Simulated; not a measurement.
Consider the following.

```xyz
5
Lattice="3.9346 0.0523 0.0000 0.0523 3.9346 0.0000 0.0000 0.0000 3.9346" Properties=species:S:1:pos:R:3 pbc="T T T"
Ba     0.0000     0.0000     0.0000
Ti     1.9934     1.9934     1.9673
O      1.9673     0.0262     1.9673
O      0.0262     1.9673     1.9673
O      1.9934     1.9934     0.0000
```

No spin polarisation.

The values are results of LDA (PAW, spin-orbit coupling left out), not measurements. k-mesh 8×8×8 (Γ-centred); smearing 0.05 eV (Fermi–Dirac).

Q: Predict the band gap, gap character and valence-band top at Γ.

A: The band gap is 1.73 eV and the gap character is direct at Γ. The valence-band top at Γ (three highest levels, from the VBM) is 0.00, -0.09, -0.17 eV.

The cells carry an imposed strain or load. No phonon test of stability was made. The final runs are not spin-polarised. The cell was made from BaTiO$_{3}$ in the cubic perovskite structure (space group Pm-3m, No. 221) by this change: tensor shear ε_xy = +1.33 %. Many cubic perovskites are stable only at high temperature; tilts and polar distortions were not tested. This is not the structure that BaTiO3 has at room temperature and ambient pressure.
